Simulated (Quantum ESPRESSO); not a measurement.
Input and output of a self-consistent single point for Si2Ni (Fm-3m, 3 atoms in the cell) (Quantum ESPRESSO)

Method of the run: PBE, PSlibrary ultrasoft (PBE) pseudopotentials (plane waves; Quantum ESPRESSO).

The input file:

```fortran
&control
    calculation = 'scf',
    prefix = 'pwscf',
    outdir = './tmp',
    pseudo_dir = './',
    verbosity = 'high',
    tprnfor = .true.,
    tstress = .true.,
/
&system
    ibrav = 0,
    nat = 3,
    ntyp = 2,
    ecutwfc = 50,
    ecutrho = 300,
    occupations = 'smearing',
    smearing = 'gaussian',
    degauss = 0.0073499,
/
&electrons
    conv_thr = 1.0d-9,
/
ATOMIC_SPECIES
Si    28.0850  Si.pbe-n-rrkjus_psl.1.0.0.UPF
Ni    58.6934  Ni.pbe-n-rrkjus_psl.1.0.0.UPF
CELL_PARAMETERS angstrom
   0.0000000000     2.6931550000     2.6931550000
   2.6931550000     0.0000000000     2.6931550000
   2.6931550000     2.6931550000     0.0000000000
ATOMIC_POSITIONS angstrom
Si    1.3465775000    1.3465775000    1.3465775000
Si    4.0397325000    4.0397325000    4.0397325000
Ni    0.0000000000    0.0000000000    0.0000000000
K_POINTS automatic
9 9 9  0 0 0
```

The program printed (abridged):

```
     file Ni.pbe-n-rrkjus_psl.1.0.0.UPF: wavefunction(s)  3D renormalized
     Message from routine setup:
     using ibrav=0 with symmetry is DISCOURAGED, use correct ibrav instead
     G-vector sticks info
     --------------------
     sticks:   dense  smooth     PW     G-vecs:    dense   smooth      PW
     Sum        1069     721    211                23169    12627    2109

     bravais-lattice index     =            0
     lattice parameter (alat)  =       7.1974  a.u.
     unit-cell volume          =     263.6396 (a.u.)^3
     number of atoms/cell      =            3
     number of atomic types    =            2
     number of electrons       =        18.00
     number of Kohn-Sham states=           13
     kinetic-energy cutoff     =      50.0000  Ry
     charge density cutoff     =     300.0000  Ry
     scf convergence threshold =      1.0E-09
     mixing beta               =       0.7000
     number of iterations used =            8  plain     mixing
     Exchange-correlation= PBE
                           (   1   4   3   4   0   0   0)

     crystal axes: (cart. coord. in units of alat)
               a(1) = (   0.000000   0.707107   0.707107 )
               a(2) = (   0.707107   0.000000   0.707107 )
               a(3) = (   0.707107   0.707107   0.000000 )

     reciprocal axes: (cart. coord. in units 2 pi/alat)
               b(1) = ( -0.707107  0.707107  0.707107 )
               b(2) = (  0.707107 -0.707107  0.707107 )
               b(3) = (  0.707107  0.707107 -0.707107 )

     ./Si.pbe-n-rrkjus_psl.1.0.0.UPF
     Pseudo is Ultrasoft + core correction, Zval =  4.0
     Using radial grid of 1141 points,  6 beta functions with:
     Q(r) pseudized with 0 coefficients

     ./Ni.pbe-n-rrkjus_psl.1.0.0.UPF
     Pseudo is Ultrasoft + core correction, Zval = 10.0
     Using radial grid of 1195 points,  6 beta functions with:
     Q(r) pseudized with 0 coefficients

     atomic species   valence    mass     pseudopotential
     Si                4.00    28.08500     Si( 1.00)
     Ni               10.00    58.69340     Ni( 1.00)

     48 Sym. Ops., with inversion, found

   Cartesian axes

     site n.     atom                  positions (alat units)
         1        Si     tau(   1) = (   0.3535534   0.3535534   0.3535534  )
         2        Si     tau(   2) = (   1.0606602   1.0606602   1.0606602  )
         3        Ni     tau(   3) = (   0.0000000   0.0000000   0.0000000  )

   Crystallographic axes

     site n.     atom                  positions (cryst. coord.)
         1        Si     tau(   1) = (  0.2500000  0.2500000  0.2500000  )
         2        Si     tau(   2) = (  0.7500000  0.7500000  0.7500000  )
         3        Ni     tau(   3) = (  0.0000000  0.0000000  0.0000000  )

     number of k points=    35  Gaussian smearing, width (Ry)=  0.0073
                       cart. coord. in units 2pi/alat
        k(    1) = (   0.0000000   0.0000000   0.0000000), wk =   0.0027435
        k(    2) = (   0.0785674   0.0785674  -0.0785674), wk =   0.0219479
        k(    3) = (   0.1571348   0.1571348  -0.1571348), wk =   0.0219479
   [... 32 lines left out ...]

     Dense  grid:    23169 G-vectors     FFT dimensions: (  40,  40,  40)

     Smooth grid:    12627 G-vectors     FFT dimensions: (  36,  36,  36)

     Initial potential from superposition of free atoms

     starting charge      17.9987, renormalised to      18.0000

     Self-consistent Calculation

     iteration #  1     ecut=    50.00 Ry     beta= 0.70
     Davidson diagonalization with overlap

---- Real-time Memory Report at c_bands before calling an iterative solver
           116 MiB given to the printing process from OS
            35 MiB allocation reported by mallinfo(arena+hblkhd)
------------------
     ethr =  1.00E-02,  avg # of iterations =  3.5

     total energy              =    -123.25636106 Ry
     estimated scf accuracy    <       0.36137240 Ry

     iteration #  2     ecut=    50.00 Ry     beta= 0.70
     Davidson diagonalization with overlap

---- Real-time Memory Report at c_bands before calling an iterative solver
           134 MiB given to the printing process from OS
            44 MiB allocation reported by mallinfo(arena+hblkhd)
------------------
     ethr =  2.01E-03,  avg # of iterations =  4.9

     total energy              =    -122.53801926 Ry
     estimated scf accuracy    <       9.67428244 Ry

     iteration #  3     ecut=    50.00 Ry     beta= 0.70
     Davidson diagonalization with overlap

---- Real-time Memory Report at c_bands before calling an iterative solver
           134 MiB given to the printing process from OS
            44 MiB allocation reported by mallinfo(arena+hblkhd)
------------------
     ethr =  2.01E-03,  avg # of iterations =  3.5

     total energy              =    -123.49067999 Ry
     estimated scf accuracy    <       0.01349099 Ry

   [... 5 blocks of this kind left out ...]

     iteration #  9     ecut=    50.00 Ry     beta= 0.70
     Davidson diagonalization with overlap

---- Real-time Memory Report at c_bands before calling an iterative solver
           136 MiB given to the printing process from OS
            47 MiB allocation reported by mallinfo(arena+hblkhd)
------------------
     ethr =  2.31E-11,  avg # of iterations =  6.2

     total energy              =    -123.49536972 Ry
     estimated scf accuracy    <          8.3E-09 Ry

     iteration # 10     ecut=    50.00 Ry     beta= 0.70
     Davidson diagonalization with overlap

---- Real-time Memory Report at c_bands before calling an iterative solver
           136 MiB given to the printing process from OS
            47 MiB allocation reported by mallinfo(arena+hblkhd)
------------------
     ethr =  2.31E-11,  avg # of iterations =  1.1

     End of self-consistent calculation

          k = 0.0000 0.0000 0.0000 (  1591 PWs)   bands (ev):

    -1.7961   6.9155   6.9155   6.9155   8.6307   8.6307  11.9893  13.9368
    13.9368  13.9368  14.4150  14.4150  14.4150

     occupation numbers
     1.0000   1.0000   1.0000   1.0000   1.0000   1.0000   0.9997   0.0000
     0.0000   0.0000   0.0000   0.0000   0.0000

          k = 0.0786 0.0786-0.0786 (  1543 PWs)   bands (ev):

    -1.6119   6.5470   6.9741   6.9741   8.5975   8.5975  11.5280  12.8333
    13.1643  13.1643  15.1419  15.1420  16.1231

     occupation numbers
     1.0000   1.0000   1.0000   1.0000   1.0000   1.0000   1.0000   0.0000
     0.0000   0.0000   0.0000   0.0000   0.0000

   [... 33 blocks of this kind left out ...]

     the Fermi energy is    12.2346 ev

!    total energy              =    -123.49536972 Ry
     estimated scf accuracy    <          2.4E-10 Ry
     smearing contrib. (-TS)   =      -0.00036049 Ry
     internal energy E=F+TS    =    -123.49500922 Ry

     The total energy is F=E-TS. E is the sum of the following terms:
     one-electron contribution =     -26.01645121 Ry
     hartree contribution      =      32.31580572 Ry
     xc contribution           =     -54.30469203 Ry
     ewald contribution        =     -75.48967169 Ry

     convergence has been achieved in  10 iterations

     Forces acting on atoms (cartesian axes, Ry/au):

     atom    1 type  1   force =     0.00000000    0.00000000    0.00000000
   [... zero for the other atoms too ...]

     Total force =     0.000000     Total SCF correction =     0.000000

          total   stress  (Ry/bohr**3)                   (kbar)     P=       53.71
   0.00036510   0.00000000   0.00000000           53.71        0.00        0.00
  -0.00000000   0.00036510   0.00000000           -0.00       53.71        0.00
   0.00000000   0.00000000   0.00036510            0.00        0.00       53.71

   JOB DONE.
```

The run converged in 10 iterations.

The starting cell comes from a database of computed structures (which also holds hypothetical and non-ambient phases and stackings), without a prior relaxation at this level. Spin polarisation is off. With a pressure of about 5 GPa the cell is away from its equilibrium volume at this level.
